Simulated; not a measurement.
**BaS, response to strain**

Base system: BaS in the rock salt structure (space group Fm-3m, No. 225; a = 6.429 Å). Axes: x, y, z lie along the cube axes.

Strains are applied to the cell and any free atomic positions relax; under biaxial strain the out-of-plane vector relaxes too.

The values are results of PBE (PAW; 420 eV plane waves; spin-orbit coupling left out), not measurements.

Candidates:
(a) biaxial strain +0.83 %, plane normal [111], relaxed out of plane
(b) biaxial strain −1.25 %, plane normal [111], relaxed out of plane
(c) biaxial strain +2.08 %, plane normal [111], relaxed out of plane

Notes on the quantities. energy relative to the base: free energy F.

### Question
Order them by energy relative to the base, highest first.

### Answer
(c) biaxial strain +2.08 %, plane normal [111], relaxed out of plane (+6.1 meV/atom), (b) biaxial strain −1.25 %, plane normal [111], relaxed out of plane (+2.3 meV/atom), (a) biaxial strain +0.83 %, plane normal [111], relaxed out of plane (+1.0 meV/atom)

Stability against distortions was not tested.
